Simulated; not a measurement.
A stack in vacuum: MoSe2 (√13×√13) on InSe (3×3), twisted by 13.9° (MoSe2 trigonal-prismatic (1H); layers strained to one cell).

Computed with PBE+D3(BJ) (plane waves to 420 eV, PAW). No spin–orbit coupling; the runs are not spin-polarised; PBE gaps are too small against experiment. Its k-point mesh 3×3×1, Fermi–Dirac width 0.01 eV. A dipole correction is on.

**Question.** Predict its spacing, binding, gap and band alignment.

**Answer.** 
| Quantity | Result |
|---|---|
| gap between facing atomic planes | 3.24 Å |
| step of the vacuum level across the stack (top less bottom) | -0.06 eV |
| in-plane strain of MoSe2 against the same sheet relaxed alone | +2.1 % |
| interaction energy of the frozen layers | -20.3 meV/Å² |
| interaction energy without the D3 term at this geometry | +3.8 meV/Å² |
| PBE gap over the mesh and listed points off it | 1.19 eV |
| valence and conduction edges under the vacuum level of the lower face | 5.41 and 4.22 eV |
| valence and conduction offsets, upper less lower, from the shift of the potential inside the sheets | +0.54 and +0.29 eV |
| pair of offsets from the separate layers' vacuum levels | +0.58 and +0.33 eV |
| alignment | type II (staggered) |
